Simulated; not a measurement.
A self-consistent single point of a (001) slab of Mg3Sb2 (cut from a parent of space group no. 164; 5 atoms in the cell) with the unnamed code.

Method of the run: PBE (plane waves, PAW; the unnamed code).

```xyz
5
Lattice="4.5463 0.0000 0.0000 -2.2732 3.9372 0.0000 0.0000 0.0000 19.2765" Properties=species:S:1:pos:R:3 pbc="T T T"
Mg     0.0000     0.0000     9.6382
Mg     0.0000     2.6248     7.0000
Mg     2.2732     1.3124    12.2765
Sb     0.0000     2.6248    11.2817
Sb     2.2732     1.3124     7.9947
```

Reference input (self-consistent single point, DFT, PBE, plane waves, default PAW files): basis.ecutwfc = 30.9 Ry; kpoints.mp_grid.grid = 6 6 1; hamiltonian.xc = pbe; hamiltonian.pseudopotentials = {kind: paw} (the program's default PAW files); scf.occupations.method = fermi_dirac; scf.occupations.width = 0.0015 Ry. This run's input differs from it in these lines:

Unnamed-code input:
```diff
@@ -13,3 +13,3 @@
 basis:
-  ecutwfc: 30.9 Ry
+  ecutwfc: 18.4 Ry
 kpoints:
```

Output, abridged:

```
SCF iter   1: F=—  HF=-18738.074426 eV  |F-HF|=—  |Δ(HF+E_count)|=         —  Δρ=7.51e-3  dr2=1.04e-1  ethr=1.77e-3  ⟨swp⟩=11.7  Hψ=1257  notcnv=0
all-band conjugate gradients solve this SCF's bands
preconditioner: auto → LDOS
SCF iter   2: F=—  HF=-18738.069003 eV  |F-HF|=—  |Δ(HF+E_count)|=   5.42e-3  Δρ=3.94e-3  dr2=7.52e-2  ethr=1.73e-4  ⟨swp⟩=3.0  Hψ=680  notcnv=0  defer=12
   [... lines left out ...]
SCF iter   4: F=—  HF=-18738.034393 eV  |F-HF|=—  |Δ(HF+E_count)|=   6.59e-4  Δρ=3.14e-4  dr2=4.90e-4  ethr=3.69e-6  ⟨swp⟩=2.3  Hψ=461  notcnv=0  defer=12
SCF iter   5: F=—  HF=-18738.034464 eV  |F-HF|=—  |Δ(HF+E_count)|=   7.07e-5  Δρ=5.35e-5  dr2=1.44e-5  ethr=8.16e-7  ⟨swp⟩=2.0  Hψ=290  notcnv=0  defer=12
SCF iter   6: F=—  HF=-18738.034637 eV  |F-HF|=—  |Δ(HF+E_count)|=   1.73e-4  Δρ=1.36e-5  dr2=1.08e-6  ethr=2.40e-8  ⟨swp⟩=3.0  Hψ=446  notcnv=0  defer=12
SCF iter   7: F=-18738.034638 eV  HF=-18738.034638 eV  |F-HF|=1.56e-8  |Δ(HF+E_count)|=   1.37e-6  Δρ=3.13e-6  dr2=9.39e-8  ethr=1.67e-10  ⟨swp⟩=12.3  Hψ=1322  notcnv=0
SCF 1 converged in 7 iterations: F = -18738.034638 eV  dr2 = 9.39e-8
Free energy (F): -18738.034638 eV
Internal energy: -18738.034359 eV  (E = F + TS)
E sigma→0 (E₀):  -18738.034499 eV
Entropy (-TS):   -0.000279 eV (-0.056 meV/atom)
Fermi energy:    0.704794 eV
--- Forces (eV/Å), atoms counted from 1 ---
  atom   1  Mg     0.00000000     0.00000000     0.00000000
  atom   2  Mg     0.00000000    -0.00000000     0.38166146
  atom   3  Mg    -0.00000000     0.00000000    -0.38166146
  atom   4  Sb     0.00000000     0.00000000     0.42643455
  atom   5  Sb    -0.00000000     0.00000000    -0.42643455
--- Stress (GPa, compression-positive) ---
       -0.344203       0.000000       0.000000
        0.000000      -0.344203       0.000000
        0.000000       0.000000      -0.292240
  P = ⅓ Tr σ = -0.3269 GPa (-3.269 kbar)
  The stress holds the Pulay correction. Without it, at fixed plane waves, as pw.x and ABINIT print it: P = -10.4535 GPa
```

The run converged in 7 iterations. Against the reference run the free energy rises by 580 meV/atom, the largest force goes from 0.455 to 0.426 eV/Å and the gap on the mesh goes from 0.208 to 0.193 eV.

The starting cell has typed, rounded lattice constants, without a prior relaxation at this level. The slab is cut from that crystal, and its faces are unrelaxed. Its lattice was rescaled by up to half a per cent. Spin-orbit coupling is off. The cutoff lies below the one recommended for these files.
